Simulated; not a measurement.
Base system: K$_{2}$Te in the anti-fluorite structure (space group Fm-3m, No. 225; a = 8.091 Å). Axes: x, y, z lie along the cube axes.

All numbers come from PBEsol, no SOC.

The change: every lattice vector is shortened by 3.00 %; the atoms relax in the strained cell.

**Question.** Predict the stress tensor and what it implies for the stiffness.

**Answer.** Stress of the strained cell less that of the base (GPa, compression positive):
```
   1.60    0.00    0.00
   0.00    1.60    0.00
   0.00    0.00    1.60
```

Then B = −ΔP/(ΔV/V₀) with ΔV/V₀ = -0.0873 gives secant stiffness values (nonlinear terms included at this strain): B ≈ 18 GPa.

As a check, the harmonic strain energy −½ V₀ Δσ:ε is 20 meV/atom; the computed energy rise is 18 meV/atom.

Stability against distortions was not tested.
